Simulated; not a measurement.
Take ZrO$_{2}$ (space group P4_2/nmc, No. 137; a = 3.621 Å, c = 5.284 Å) as the base. Axes: x, y, z lie along a, b, c of the conventional cell.

(Cell as relaxed with PBE.)

Levels (PAW, earlier PAW set): PBE (420 eV, without spin-orbit coupling); PBEsol (420 eV, without spin-orbit coupling).

Each level relaxes its own structure.

```
base                      PBE    PBEsol
-------------------  --------  --------
volume per atom      11.55 Å³  11.09 Å³
lattice parameter a   3.621 Å   3.584 Å
band gap              4.04 eV   4.00 eV
```

Perturbation: biaxial strain −2.33 %, plane normal [001], relaxed out of plane (Cartesian); in-plane vectors clamped, the third vector and the atoms free.

```tsv
quantity	PBE	PBEsol
shift of the gap caused by the change	+0.20 eV	+0.15 eV
electron mass	2.4 mₑ out of plane, 0.66 mₑ in plane (at Γ)	2.2 mₑ out of plane, 0.61 mₑ in plane (at Γ)
smallest direct gap	4.30 eV	4.28 eV
```

PBE's shift of the gap caused by the change lies 0.05 eV above PBEsol's; PBE's smallest direct gap lies 0.026 eV above PBEsol's. Neither level is exact; PBEsol is the comparison here, not a measurement.

Effective masses come from finite differences of ±0.01 Å⁻¹. No phonon test of stability was made. This is not the structure that ZrO2 has at room temperature and ambient pressure.
